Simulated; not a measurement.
Band offsets of ZnSe less ZnS at a (001) junction, both in the zinc blende type on the lattice of ZnSe strained by -3 %, plain interfaces, from a 6/6 superlattice relaxed at PBE. Every level ran on that geometry; hybrids on coarser meshes.

Values marked by level come from PBE (plane waves to 420 eV, PAW); r2SCAN (plane waves to 500 eV, PAW); HSE06 (plane waves to 420 eV, PAW); HSE06 with spin-orbit coupling (plane waves to 420 eV, PAW). Geometries and values that name no level are of the first. Values not marked SOC have no spin–orbit coupling; PBE gaps are too small against experiment. Its k-point mesh 6×6×1, Fermi–Dirac width 0.01 eV. HSE06 ran on meshes of its own (5×5×4, 4×4×1, 4×4×3); its edges and gaps are taken over the mesh and over extra points off it, mostly where PBE has its edges.

| level | valence offset (eV) | conduction offset (eV) | alignment |
|---|---|---|---|
| PBE | +0.46 | -0.21 | type I |
| r2SCAN | +0.47 | -0.18 | type I |
| HSE06 edges, PBE line-up | (withheld) | (withheld) | (withheld) |
| HSE06 | (withheld) | (withheld) | – |
| HSE06+SOC | (withheld) | (withheld) | (withheld) |

Problem. Some entries are withheld; supply them.

Solution. 
- HSE06 edges, PBE line-up, valence offset (eV): +0.55
- HSE06 edges, PBE line-up, conduction offset (eV): -0.21
- HSE06 edges, PBE line-up, alignment: type I
- HSE06, valence offset (eV): +0.58
- HSE06, conduction offset (eV): -0.18
- HSE06+SOC, valence offset (eV): +0.71
- HSE06+SOC, conduction offset (eV): -0.18
- HSE06+SOC, alignment: type I

Against the last row, PBE's valence offset differs by -0.25 eV and its conduction offset by -0.03 eV (PBE less that row).
